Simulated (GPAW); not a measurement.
## A short convergence ladder for PdPt (R3m, 2 atoms in the cell)

```xyz
2
Lattice="1.3765 0.7947 4.5376 -1.3765 0.7947 4.5376 0.0000 -1.5894 4.5376" Properties=species:S:1:pos:R:3 pbc="T T T"
Pd     0.0000     0.0000     0.0500
Pt     0.0000     0.0000     6.8063
```

Base method: PBEsol, GPAW PAW datasets PBEsol (made by gpaw-setup) (plane waves; GPAW).

Base settings: mode = pw; ecut = 600 eV; xc = PBEsol; kpts = 6 6 6; mesh shift (steps) = 0 0 0; occupations.name = fermi-dirac; occupations.width = 0.1 eV; nbands = -8; symmetry.symmorphic = false; symmetry.tolerance = 0.0005.

The count of work is k-points × plane waves × bands × iterations; it is no time. Core times come from one kind of shared machine, to one figure; runs under 30 s give none.

**The k-point mesh**

The second cell is the first with its lattice scaled by 0.98.

Only quantities that move along the ladder and can be compared are tabulated.

```csv
kpts,free energy less the last step's (meV/atom),energy of the compressed cell less the first (meV/atom),pressure (GPa),largest difference of a force vector from the last step's (eV/Å),count of work / last,core time / last (rough)
2 2 2,1873.28,199.08,26.93,0.022,0.072,–
4 4 4,-90.69,29.06,-2.09,0.025,0.25,0.3
6 6 6,-57.44,30.99,-2.16,0.008,0.61,0.5
8 8 8,0.00,37.50,-1.04,0.000,1.0,1
```

Coarsest kpts that holds the free energy within 5 meV/atom: not settled: the last two steps still differ by 57 meV/atom, over half the tolerance, so the ladder does not show it.

Coarsest kpts that holds the pressure within 0.5 GPa: not settled: the last two steps still differ by 1.1 GPa, over half the tolerance, so the ladder does not show it.

Coarsest kpts that holds the forces within 0.02 eV/Å of the last step, with all finer ones: 6 6 6; the step before is off by 0.025 eV/Å.

On the base run: the starting cell comes from a database of computed structures (which also holds hypothetical and non-ambient phases and stackings), without a prior relaxation at this level. Its lattice was rescaled by up to half a per cent. One atom was moved a little off its site on purpose. Spin polarisation is off. Without a gap this mesh is coarse (it stands for a supercell whose shortest vector is 17 Å).
